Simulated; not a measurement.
# Input and output of a self-consistent single point for Fe3Se4 (P-3m1, 7 atoms in the cell) (unnamed code)

Method: PBEsol, default PAW files made with PBE (plane waves; the unnamed code).

The input file:

Unnamed-code input:
```yaml
crystal:
  lattice:
    - [3.511450, 0.000000, 0.000000]
    - [-1.755725, 3.041005, 0.000000]
    - [0.000000, 0.000000, 11.584490]
  atoms:
    - { symbol: Fe, position: [0.000000, 0.000000, 0.245740], spin: 4.0 }
    - { symbol: Fe, position: [0.000000, 0.000000, 0.754260], spin: 4.0 }
    - { symbol: Fe, position: [0.000000, 0.000000, 0.500000], spin: 4.0 }
    - { symbol: Se, position: [0.333333, 0.666667, 0.368860] }
    - { symbol: Se, position: [0.666667, 0.333333, 0.631140] }
    - { symbol: Se, position: [0.666667, 0.333333, 0.135700] }
    - { symbol: Se, position: [0.333333, 0.666667, 0.864300] }
kpoints:
  mp_grid: { grid: [7, 7, 2] }
hamiltonian:
  xc: pbesol
  pseudopotentials: { kind: paw }
magnetization:
  spin_polarized: true
scf:
  occupations: { method: methfessel_paxton, width: 0.2 }
output:
  forces: true
  eigenvalues: true
  stress: true
```

The program printed (abridged):

```
WARN the atoms were moved onto the symmetric positions of the space group found under crystal.symmetry.tolerance 1.0e-5 (fractional …
WARN basis.ecutwfc = 420 eV, the default
WARN dft: RAYON_NUM_THREADS=1 ignored (pool sized by the plan → 1); use --threads N
Pseudopotentials: kind: paw
Pseudopotential: Fe, paw, valence charge 16
Pseudopotential: Se, paw, valence charge 16
Crystal: 7 atoms, lattice volume = 123.703 Å³
Basis set: ecut = 420 eV, 2385 PW (Γ), exchange–correlation on 48×48×160 points (8 copies of the dense FFT grid, shifted against one another)
Bands: 75, of which v1, the nominal top of the filled ones, is band 56 counted from 1 (55 counted from 0)
Symmetry: 12 space group operations
Space group: P-3m1 (ITA 164), of the structure as read, at distance tolerance 5.0e-5 Å
Magnetic group: BNS 164.85 (UNI 1315), of the structure as read, at distance tolerance 5.0e-5 Å
k-points: 16 of 98
PAW frozen core: Fe, regenerated for the run's functional, and the local potential with it
PAW frozen core: Se, regenerated for the run's functional, and the local potential with it
Initial density: superposition of atomic densities (chi_scale 0.1, normalization cell, long waves kept (reshape's long-wave potential 0.71 eV rms))
Starting moments: Σ|m| = 12 μB on 3 of 7 sites
Initial wavefunctions: pseudopotential atomic-orbital guess
Eigensolver: davidson
Functional: x = pbesol(κ = 0.804, μ = 0.12345679012345678), c = pbesol(β = 0.046)
SCF iter   1: F=—  HF=-35043.228384 eV  |F-HF|=—  |Δ(HF+E_count)|=         —  Δρ=1.13e-1 (↑7.73e-2 ↓1.13e-1)  dr2=2.17e1  dr2_m=9.37e0  M=6.480 μB ∫|m|=7.179 μB  β_m=0.30  ethr=3.10e-3  ⟨swp⟩=5.3  Hψ=8305  notcnv=0  defer=21
Mixer restart at iter 1: flushing history
all-band conjugate gradients solve this SCF's bands
preconditioner: auto → Kerker (q_TF=auto, 2.683 Å⁻¹)
spin=Collinear: Kerker preconditioning applied to the charge; magnetization (m = ρ↑ − ρ↓) channel mixes plain (no charge-response kernel on spin).
SCF iter   2: F=—  HF=-35044.724241 eV  |F-HF|=—  |Δ(HF+E_count)|=    1.50e0  Δρ=8.70e-2 (↑7.17e-2 ↓8.70e-2)  dr2=1.24e1  dr2_m=6.66e0  M=5.953 μB ∫|m|=6.665 μB  β_m=0.58  ethr=3.10e-3  ⟨swp⟩=2.1  Hψ=3436  notcnv=0  defer=321
   [... lines left out ...]
SCF iter  21: F=—  HF=-35044.467110 eV  |F-HF|=—  |Δ(HF+E_count)|=   1.62e-7  S|Δr|=    0.00e0  Δρ=2.07e-4 (↑2.63e-5 ↓2.07e-4)  dr2=1.11e-4  dr2_m=9.62e-6  M=5.435 μB ∫|m|=5.712 μB  β_m=0.72  ethr=1.02e-7  ⟨swp⟩=1.0  Hψ=2067  notcnv=0  defer=331
SCF iter  22: F=—  HF=-35044.467108 eV  |F-HF|=—  |Δ(HF+E_count)|=   1.47e-6  S|Δr|=    0.00e0  Δρ=6.79e-5 (↑1.58e-5 ↓6.79e-5)  dr2=1.40e-5  dr2_m=8.16e-7  M=5.435 μB ∫|m|=5.711 μB  β_m=0.71  ethr=9.95e-8  ⟨swp⟩=1.0  Hψ=2067  notcnv=0  defer=331
SCF iter  23: F=—  HF=-35044.467109 eV  |F-HF|=—  |Δ(HF+E_count)|=   4.50e-7  S|Δr|=    0.00e0  Δρ=1.56e-5 (↑3.68e-6 ↓1.56e-5)  dr2=5.87e-7  dr2_m=4.50e-8  M=5.435 μB ∫|m|=5.711 μB  β_m=0.85  ethr=1.25e-8  ⟨swp⟩=1.0  Hψ=2072  notcnv=0  defer=331
SCF iter  24: F=-35044.467109 eV  HF=-35044.467109 eV  |F-HF|=4.72e-8  |Δ(HF+E_count)|=   1.82e-9  S|Δr|=    0.00e0  Δρ=4.48e-6 (↑2.32e-6 ↓4.48e-6)  dr2=4.93e-8  dr2_m=2.74e-9  M=5.435 μB ∫|m|=5.712 μB  ethr=8.93e-11  ⟨swp⟩=9.9  Hψ=11196  notcnv=0
SCF 1 converged in 24 iterations: F = -35044.467109 eV  dr2 = 4.93e-8
Stability not checked (fill_not_monotonic)
SCF converged after 24 iterations
Magnetization: 5.4347 μB (58.7174 up, 53.2826 down)
Absolute magnetization: 5.7029 μB (∫|ρ↑−ρ↓|, with the PAW one-centre terms)
Spin contamination: 0.1535 ħ² per cell (⟨S²⟩ above its minimum at these occupations)
Per-site moments (μB) at R_I (Å): [(1.2763284710901535, 0.9878578345395505), (1.2763284710901546, 0.9878578345395502), (2.6571800434781006, 1.0450207088084353), (0.04953187757166492, 1.0224988344538886), (0.04953187757166451, 1.0224988344538886), [...]
Free energy (F): -35044.467109 eV
Harris-Foulkes:  -35044.467109 eV  (|F-HF|=4.72e-8)
Internal energy: -35044.479294 eV  (E = F + TS)
E sigma→0 (E₀):  -35044.470155 eV
Entropy (-TS):   0.012186 eV (1.741 meV/atom)
Fermi energy:    12.255382 eV
--- Per-component energies (eV) ---
  E_band       = -2260.362602
  E_kinetic    = 1525.801794
  E_local      = -19082.336561  (includes V_loc(G=0)·N_el)
  E_nonlocal   = -1696.582676
  E_hartree    = 8935.334991
  E_xc         = -762.297458
  E_vxc        = -843.722242  (∫ρ·V_xc dr)
  E_paw        = -11484.042703  (= ΣΔE_a)
  E_vpaw       = -34.203108  (= ΣTr[D̂ρ^β])
  E_aug_tail   = 0.000117  (compensation charges beyond the density's cutoff)
  E_ewald      = -12484.928205
  E_core_change = 4.571407  (= ΣΔE_core)
  E_smearing   = 0.012186  (= −TS)
  E_closure    = 0.000000  (closes the sum)
  Σ components = -35044.467109   (vs F -35044.467109, Δ=0.00e0)
--- Forces (eV/Å), atoms counted from 1 ---
  atom   1  Fe     0.00000000     0.00000000    -0.01308364
  atom   2  Fe     0.00000000    -0.00000000     0.01308364
  atom   3  Fe    -0.00000000     0.00000000     0.00000000
  atom   4  Se     0.00000000    -0.00000000    -0.03605386
  atom   5  Se     0.00000000     0.00000000     0.03605386
  atom   6  Se     0.00000000    -0.00000000     0.36351637
   [... lines left out ...]
  max |Σ_I F_I| component: 1.16e-18 eV/Å
--- Stress (GPa, compression-positive) ---
       -5.484611       0.000000       0.000000
       -0.000000      -5.484611      -0.000000
        0.000000      -0.000000      -5.618572
  P = ⅓ Tr σ = -5.5293 GPa (-55.293 kbar)
  The stress holds the Pulay correction. Without it, at fixed plane waves, as pw.x and ABINIT print it: P = -5.5633 GPa
--- Band table (eV; the first three rows and the last of 32) ---
  k-point 0 ↑: bands = ["-76.1707", "-75.1049", "-75.1049", "-42.3927", "-42.3927", "-42.3535", "-41.3876", "-41.3873", "-41.2859", "-41.2859", "-41.2859", "-41.2859", "-36.3543", "-36.3543", "-36.3538", "-36.3538", "-36.3531", "-36.3531", [...]
  k-point 1 ↑: bands = ["-76.1707", "-75.1049", "-75.1049", "-42.3927", "-42.3927", "-42.3535", "-41.3876", "-41.3873", "-41.2859", "-41.2859", "-41.2859", "-41.2859", "-36.3544", "-36.3544", "-36.3538", "-36.3538", "-36.3531", "-36.3531", [...]
  k-point 2 ↑: bands = ["-76.1707", "-75.1048", "-75.1048", "-42.3940", "-42.3931", "-42.3534", "-41.3875", "-41.3872", "-41.2873", "-41.2873", "-41.2863", "-41.2863", "-36.3544", "-36.3543", "-36.3539", "-36.3537", "-36.3530", "-36.3528", [...]
  k-point 15 ↓: bands = ["-73.6842", "-73.6842", "-73.1827", "-39.9888", "-39.9883", "-39.9084", "-39.9084", "-39.9064", "-39.9064", "-39.4736", "-39.4716", "-39.4386", "-36.3403", "-36.3394", "-36.3393", "-36.3392", "-36.3385", "-36.3379", [...]
```

The run converged in 24 iterations.

The starting cell comes from a database of computed structures (which also holds hypothetical and non-ambient phases and stackings), without a prior relaxation at this level. This trigonal cell is not the known phase of Fe3Se4, which is monoclinic and ferrimagnetic. The iron moments were started parallel and stayed so; other magnetic orders were not tried, so this need not be the cell's ground state. It is probably not even the lowest state with parallel moments: in the iterations left out above, the energy had nearly settled at -35044.544 eV before the run jumped to the higher state at -35044.467 eV on which it converged. The energy, moments and forces printed belong to that higher state. With a pressure of about -6 GPa the cell is away from its equilibrium volume at this level. The unnamed code's pressure includes its estimate of the finite-basis (Pulay) stress.

Cost on one core of a shared machine: roughly 30 s.
